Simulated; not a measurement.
A user runs the unnamed code on LuCrO3 (R-3, 10 atoms in the cell) and asks whether the run is sound. The aim is a self-consistent single point with DFT, PBE+U, plane waves, default PAW files.

Cell that was meant: a = 5.6318 Å, b = 5.6318 Å, c = 5.6318 Å, α = 54.69°, β = 54.69°, γ = 54.69°.

Part of the input:

Unnamed-code input:
```yaml
hamiltonian:
  xc: pbe
  pseudopotentials: { kind: paw }
  hubbard: { sites: [{ species: Cr, l: d, u_eff: 50.3 }] }
magnetization:
  spin_polarized: true
scf:
```

Log, with long lists cut:

```
WARN dft: RAYON_NUM_THREADS=1 ignored (pool sized by the plan → 1); use --threads N
   [... lines left out ...]
Magnetic group: BNS 148.17 (UNI 1247), of the structure as read, at distance tolerance 4.8e-5 Å
k-points: 23 of 125
Initial density: superposition of atomic densities (chi_scale 0.1, normalization cell, long waves kept (reshape's long-wave potential 0.02 eV rms))
Starting moments: Σ|m| = 6 μB on 2 of 10 sites
Initial wavefunctions: pseudopotential atomic-orbital guess
Eigensolver: davidson
Functional: x = pbe(κ = 0.804, μ = 0.2195149727645171), c = pbe(β = 0.06672455060314922)
SCF iter   1: F=—  HF=-39590.922337 eV  |F-HF|=—  |Δ(HF+E_count)|=         —  Δρ=1.42e-1 (↑1.42e-1 ↓8.02e-2)  dr2=1.93e1  dr2_m=9.73e0  M=6.258 μB ∫|m|=12.109 μB  β_m=1.00  ethr=3.10e-3  ⟨swp⟩=6.7  Hψ=14607  notcnv=0  defer=48
all-band conjugate gradients solve this SCF's bands
preconditioner: auto → Kerker (q_TF=auto, 2.742 Å⁻¹)
   [... lines left out ...]
SCF iter  19: F=—  HF=-39603.745327 eV  |F-HF|=—  |Δ(HF+E_count)|=   8.53e-7  S|Δr|=    0.00e0  Δρ=9.56e-6 (↑9.56e-6 ↓6.54e-6)  dr2=3.87e-7  dr2_m=8.04e-9  M=6.000 μB ∫|m|=13.320 μB  β_m=0.90  ethr=2.41e-9  ⟨swp⟩=2.7  Hψ=6294  notcnv=0  defer=315
SCF iter  20: F=-39603.745327 eV  HF=-39603.745327 eV  |F-HF|=9.91e-9  |Δ(HF+E_count)|=   9.93e-8  S|Δr|=    0.00e0  Δρ=2.98e-6 (↑2.98e-6 ↓2.36e-6)  dr2=4.70e-8  dr2_m=1.72e-9  M=6.000 μB ∫|m|=13.320 μB  ethr=8.77e-11  ⟨swp⟩=18.8  Hψ=29775  notcnv=0
SCF 1 converged in 20 iterations: F = -39603.745327 eV  dr2 = 4.70e-8
the last iteration of the SCF fills more bands at one k-point than at another: 59 at σ=↑ k=0 and 61 at σ=↑ k=19 …
   [... lines left out ...]
WARN: an SCF from antiferromagnetic starting moments (0.00, 0.00, 0.00, 0.00, 0.00, 0.00, 0.00, 0.00, -4.58, 4.58 Bohr magnetons, atom by atom) was not made, …
Absolute magnetization: 13.3359 μB (∫|ρ↑−ρ↓|, with the PAW one-centre terms)
Free energy (F): -39603.745327 eV
Fermi energy:    11.873280 eV
   [... lines left out ...]
--- Stress (GPa, compression-positive) ---
       72.262747      -0.000002       0.000000
        0.000002      72.262747       0.000000
        0.000000       0.000000      49.831976
  P = ⅓ Tr σ = 64.7858 GPa (647.858 kbar)
  The stress holds the Pulay correction. Without it, at fixed plane waves, as pw.x and ABINIT print it: P = 64.0633 GPa
Occupation matrices written to occupation_matrices
```

Question: Can these results be used? Check the input.

Answer: The run is not sound. The fault is an energy in the wrong unit. A bare number is read in the key's own unit, and eV, Ry (13.6 eV) and Ha (27.2 eV) lie far apart, so the setting ends up far from the one that was meant. Here the key reads eV, and 50.3 is the intended 3.7 eV multiplied by 13.6, as if it had been in Ry. To fix it, enter 3.7 without that conversion. The run converged in 20 iterations without an error; against the sound input the pressure goes from 18.32 to 64.79 GPa, the largest force goes from 2.282 to 6.644 eV/Å, no clean gap remains on the mesh (levels overlap or are partly filled), against 2.77 eV before and the size of the net moment stays at 0.60 μB/atom.

An input that runs soundly differs in these lines (not the only fix; some lines may just follow from the change or write a value another way):
```diff
-  hubbard: { sites: [{ species: Cr, l: d, u_eff: 50.3 }] }
+  hubbard: { sites: [{ species: Cr, l: d, u_eff: 3.7 }] }
```

With that input, the run converged in 21 iterations: free energy E − TS (on the zero of these files) -39631.5802 eV; top of the valence band (on the code's own zero) 13.14 eV; gap on the k-point mesh 2.77 eV; pressure 18.32 GPa; largest force (vector length) 2.282 eV/Å (DFT, PBE+U, plane waves, default PAW files).

On the sound input: the starting cell was generated: these elements placed on a structure prototype, without a prior relaxation; it need not be a known phase or ordering of this composition. Its lattice was rescaled by a random factor within 2.5 % of one. Spin-orbit coupling is off. The magnetic order is ferromagnetic (both Cr moments parallel), as reached from the typed start; others were not searched systematically. With U or open f shells several self-consistent states can exist. The program warned that, by what it read of turns of the moments, another magnetic order lies lower. With a pressure of about 18 GPa the cell is away from its equilibrium volume at this level. Forces in this geometry exceed 1 eV/Å. The unnamed code's pressure includes its estimate of the finite-basis (Pulay) stress. Without the estimate this run gives 17.57 GPa.

These are the values that this program gave, and no reference: magnets with a U can end in a higher state.
